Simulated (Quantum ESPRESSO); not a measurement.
How a calculation on Pm (P6_3/mmc, 2 atoms in the cell) responds to its settings

```
Pm
1.0
    3.69069     0.00000     0.00000
   -1.84535     3.19624     0.00000
    0.00000     0.00000     5.99219
Pm
2
Direct
  0.33333   0.66667   0.25000
  0.66667   0.33333   0.75000
```
Moments meant for the start (each program seeds them in its own way; μB, in the order of the atoms Pm Pm): 4.0 4.0.

Base run A: PBE, SSSP 1.1.2 efficiency (PBE) pseudopotentials (Quantum ESPRESSO 7.5), self-consistent single point.

Its settings: ecutwfc = 50 Ry; ecutrho = 400 Ry; occupations = smearing; smearing = cold; degauss = 0.019992 Ry; nspin = 2; potentials = {Pm: Pm.GGA-PBE-paw-v1.0.UPF}; K_POINTS = automatic 7 7 4 0 0 0; conv_thr = 1e-11 Ry; mixing_beta = 0.3.

The starting cell was generated: these elements placed on a structure prototype, without a prior relaxation; it need not be a known phase or ordering of this composition. Its lattice was rescaled by a random factor within 2.5 % of one. The magnetic order is the one reached from the typed start; others were not searched systematically. With U or open f shells several self-consistent states can exist. The f electrons are in the valence without U or exact exchange, which can misplace them near the Fermi level. Spin-orbit terms, which matter for f shells, are left out.

ΔF is the free energy per atom less that of run A. A dash stands where there is no value to compare (another energy zero or no entropy term, no result, no spin, no clean gap, or a mesh too coarse for one). 

Runs B, C sample the zone with one or two k-points, far too few for so small a cell.

| run | K_POINTS | ΔF (meV/atom) | pressure (GPa) | size of the net moment (μB/atom) | k-points | ending |
|---|---|---|---|---|---|---|
| A | automatic 7 7 4 0 0 0 | 0.00 | -0.09 | 4.01 | 24 | converged |
| B | automatic 1 1 1 0 0 0 | -1187.0 | 18.66 | 4.00 | 1 | converged |
| C | automatic 2 2 1 0 0 0 | -734.8 | -6.74 | 4.00 | 2 | converged |
| D | automatic 3 3 2 0 0 0 | – | – | – | 6 | not converged |
| E | automatic 4 4 2 0 0 0 | – | – | – | 8 | not converged |

Run B against A: The free energy goes down by 1.19 eV/atom, the pressure goes from -0.09 to 18.66 GPa and the size of the net moment moves little (4.01 to 4.00 μB/atom).

Run C against A: The free energy drops by 735 meV/atom, the pressure goes from -0.09 to -6.74 GPa and the size of the net moment moves little (4.01 to 4.00 μB/atom).

Left out of this page: 1 run of the series failed or unconverged.
